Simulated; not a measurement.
```yaml
crystal:
  lattice:
    - [2.58858, -4.48199, -0.00068]
    - [2.58601, 1.49324, 4.66812]
    - [-5.19483, -2.99747, 4.68433]
  atoms:
    - { symbol: Li, position: [0.00594, 0.45835, 0.74001] }
    - { symbol: Li, position: [0.49797, 0.92996, 0.20193] }
    - { symbol: Li, position: [0.00124, 0.44923, 0.19937] }
    - { symbol: Mg, position: [0.49945, 0.91863, 0.72495] }
    - { symbol: Nb, position: [0.00589, 0.00689, 0.00126] }
    - { symbol: Nb, position: [0.49604, 0.49725, 0.49934] }
    - { symbol: Nb, position: [0.99739, 0.00870, 0.49521] }
    - { symbol: Ti, position: [0.50216, 0.49121, 0.00358] }
    - { symbol: O, position: [0.68416, 0.21501, 0.59060] }
    - { symbol: O, position: [0.19934, 0.73422, 0.08308] }
    - { symbol: O, position: [0.17396, 0.35253, 0.45937] }
    - { symbol: O, position: [0.68523, 0.85421, 0.95833] }
    - { symbol: O, position: [0.13457, 0.04753, 0.76410] }
    - { symbol: O, position: [0.62214, 0.54292, 0.27096] }
    - { symbol: O, position: [0.80125, 0.73322, 0.58844] }
    - { symbol: O, position: [0.30235, 0.23056, 0.08271] }
    - { symbol: O, position: [0.31903, 0.85177, 0.46754] }
    - { symbol: O, position: [0.81482, 0.34986, 0.96585] }
    - { symbol: O, position: [0.87230, 0.03806, 0.26664] }
    - { symbol: O, position: [0.38477, 0.55310, 0.76831] }
```

Methods: PBE (plane waves to 420 eV, PAW); HSE06 (plane waves to 420 eV, PAW). Geometries and values that name no level are of the first. Spin–orbit coupling is left out; the runs are not spin-polarised; PBE gaps are too small against experiment. Its k-point mesh 4×4×3, Fermi–Dirac width 0.01 eV. HSE06 ran on meshes of its own (3×3×2); its edges and gaps are taken over the mesh and over extra points off it, mostly where PBE has its edges.

Task: Give the composition and order of this alloy cell, and its volume, bond lengths and gap.

Result: A 20-atom cell of (Li,Mg)(Nb,Ti)O3 started in the LiNbO3 type structure, site fractions Li 0.750, Mg 0.250, Nb 0.750, Ti 0.250, short-range order -0.33 in the first shell of the mixed sites (0 is random, a negative value favours unlike neighbours), space group P1 at the end.
* **volume per atom**: 10.87 Å³
* **Nb–O bonds**: 2.022 Å on average, from 1.849 to 2.198 (18)
* **Li–Nb bonds**: 3.239 Å on average, from 2.979 to 3.498 (15)
* **Li–O bonds**: 2.146 Å on average, from 2.017 to 2.362 (15)
* **Li–Ti bonds**: 3.143 Å on average, from 2.980 to 3.327 (6)
* **PBE gap over the mesh and listed points off it**: 3.14 eV
* **HSE06 gap (3×3×2 mesh)**: 4.57 eV
